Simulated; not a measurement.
Unnamed-code run on NaBr (Fm-3m, 2 atoms in the cell): self-consistent single point.

Computed with PBE with spin-orbit coupling (plane waves, PAW; the unnamed code).

```yaml
crystal:
  lattice:
    - [0.00000, 2.96450, 2.96450]
    - [2.96450, 0.00000, 2.96450]
    - [2.96450, 2.96450, 0.00000]
  atoms:
    - { symbol: Na, position: [0.00000, 0.00000, 0.00000] }
    - { symbol: Br, position: [0.50000, 0.50000, 0.50000] }
```

Reference input (self-consistent single point, DFT, PBE, plane waves, default PAW files): kpoints.mp_grid.grid = 5 5 5; hamiltonian.xc = pbe; hamiltonian.pseudopotentials = {kind: paw} (the program's default PAW files); scf.occupations.method = fermi_dirac; scf.occupations.width = 0.0007 Ry. This run's input differs from it in these lines:

Unnamed-code input:
```diff
@@ -14,2 +14,5 @@
   pseudopotentials: { kind: paw }
+magnetization:
+  noncollinear: true
+  spin_orbit: true
 scf:
```

Output (repeated stretches shortened):

```
SCF iter   1: F=—  HF=-4273.869343 eV  |F-HF|=—  |Δ(HF+E_count)|=         —  Δρ=5.60e-2  dr2=1.39e0  dr2_m=0.00e0 (ungated)  ethr=3.10e-3  |M|=0.00e0 ∫|m|=0.00e0 μB  |m|>n=0.0e0 m-floor=0.0e0 τ_xc=0.0e0  β_m=0.30  ⟨swp⟩=7.1  Hψ=672  notcnv=0
all-band conjugate gradients solve this SCF's bands
preconditioner: auto → none
   [... lines left out ...]
SCF iter   6: F=—  HF=-4273.133913 eV  |F-HF|=—  |Δ(HF+E_count)|=   2.87e-5  Δρ=3.26e-5  dr2=5.90e-7  dr2_m=0.00e0 (ungated)  ethr=1.88e-7  |M|=0.00e0 ∫|m|=0.00e0 μB  |m|>n=0.0e0 m-floor=0.0e0 τ_xc=0.0e0  β_m=0.85  ⟨swp⟩=2.0  Hψ=215  notcnv=0  defer=30
SCF iter   7: F=-4273.133913 eV  HF=-4273.133913 eV  |F-HF|=1.03e-8  |Δ(HF+E_count)|=   6.21e-7  Δρ=2.63e-6  dr2=2.50e-9  dr2_m=0.00e0 (ungated)  ethr=6.25e-10  |M|=0.00e0 ∫|m|=0.00e0 μB  |m|>n=0.0e0 m-floor=0.0e0 τ_xc=0.0e0  ⟨swp⟩=11.7  Hψ=672  notcnv=0
SCF 1 converged in 7 iterations: F = -4273.133913 eV  dr2 = 2.50e-9
Magnetization: |M| = 0.0000 μB,  M = (+0.0000, +0.0000, +0.0000) μB
Absolute magnetization: 0.0000 μB (∫|m|)
  site 0: m = (+0.0000, +0.0000, +0.0000) μB, |m| = 0.0000 μB  (R = 1.22 Å)
  site 1: m = (+0.0000, +0.0000, +0.0000) μB, |m| = 0.0000 μB  (R = 1.22 Å)
Free energy (F): -4273.133913 eV
Internal energy: -4273.133913 eV  (E = F + TS)
E sigma→0 (E₀):  -4273.133913 eV
Fermi energy:    3.810780 eV
--- Forces (eV/Å), atoms counted from 1 ---
  atom   1  Na     0.00000000    -0.00000000    -0.00000000
  atom   2  Br    -0.00000000    -0.00000000    -0.00000000
--- Stress (GPa, compression-positive) ---
        1.188002      -0.000000       0.000000
        0.000000       1.188002       0.000000
        0.000000       0.000000       1.188002
  P = ⅓ Tr σ = 1.1880 GPa (11.880 kbar)
  The stress holds the Pulay correction. Without it, at fixed plane waves, as pw.x and ABINIT print it: P = 1.1801 GPa
```

The run converged in 7 iterations. Against the reference run the pressure hardly changes (1.18 to 1.19 GPa) and the gap on the mesh goes from 4.221 to 4.051 eV.

The starting cell comes from a database of computed structures (which also holds hypothetical and non-ambient phases and stackings), without a prior relaxation at this level. Its lattice was rescaled by a random factor within 2.5 % of one. The unnamed code's pressure includes its estimate of the finite-basis (Pulay) stress.
